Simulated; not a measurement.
Take CdGeAs2 in the chalcopyrite structure (space group I-42d, No. 122; a = 5.942 Å, c = 11.312 Å) as the base. Axes: x, y, z lie along a, b, c of the conventional cell.

Calculations: PBEsol (plane waves to 420 eV, PAW, no spin-orbit coupling).

One thing is altered: the cell is scaled by 1.0225 in all directions; the atoms relax in the strained cell.

Predict the stress tensor and what it implies for the stiffness.

Stress of the strained cell less that of the base (GPa, compression positive):
```
  -3.52    0.00    0.00
   0.00   -3.52    0.00
   0.00    0.00   -3.37
```

Then B = −ΔP/(ΔV/V₀) with ΔV/V₀ = 0.0690 gives secant stiffness values (nonlinear terms included at this strain): B (at held cell shape, above the free-shape value) ≈ 50 GPa.

As a check, the harmonic strain energy −½ V₀ Δσ:ε is 18 meV/atom; the computed energy rise is 20 meV/atom.

Whether these cells are dynamically stable was not tested.

The program is a first-principles code.
